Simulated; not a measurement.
```xyz
2
Lattice="2.9689 0.0000 0.0000 0.0000 2.9689 0.0000 0.0000 0.0000 2.9689" Properties=species:S:1:pos:R:3 pbc="T T T"
Cr     0.0000     0.0000     0.0000
Cr     1.4845     1.4845     1.4845
```

Space group of this cell: Im-3m, bcc (W type). The cell is taken as given; by PBEsol its mean pressure is -22.4 GPa.

Signs of the converged moments (0: under 0.4 μB), in the order of the atoms: − +.

All runs by the program, plane waves and PAW, couplings at constrained moments in the imposed antiferromagnetic (compensated) order; the base is PBEsol. The negative pressure means a stretched cell, which favours large moments. Real chromium is an itinerant magnet with an incommensurate spin-density wave and orders only near room temperature; the temperatures below are those of a model with rigid moments and lie far above that.

Convention: E = −Σ J_ij e_i·e_j over ordered pairs i ≠ j of unit vectors, so each pair counts twice and J > 0 favours parallel moments.

| run | moment of Cr1 (μB, in a sphere of 0.41 times the shortest bond) | J to Cr2 at 2.57 Å in the base (meV) | mean-field T (K) | Tyablikov T (K) |
|---|---|---|---|---|
| base | -1.58 | -49.4 | 2400 | 1600 |
| PBE in place of PBEsol | ___ | ___ | ___ | ___ |
| lattice scaled by 0.98 | -1.14 | -30.7 | 1500 | 1100 |

Task: Some entries are withheld; supply them.

Result: 
- PBE in place of PBEsol, moment of Cr1 (μB, in a sphere of 0.41 times the shortest bond): -1.69
- PBE in place of PBEsol, J to Cr2 at 2.57 Å in the base (meV): -54.5
- PBE in place of PBEsol, mean-field T (K): 2600
- PBE in place of PBEsol, Tyablikov T (K): 1800
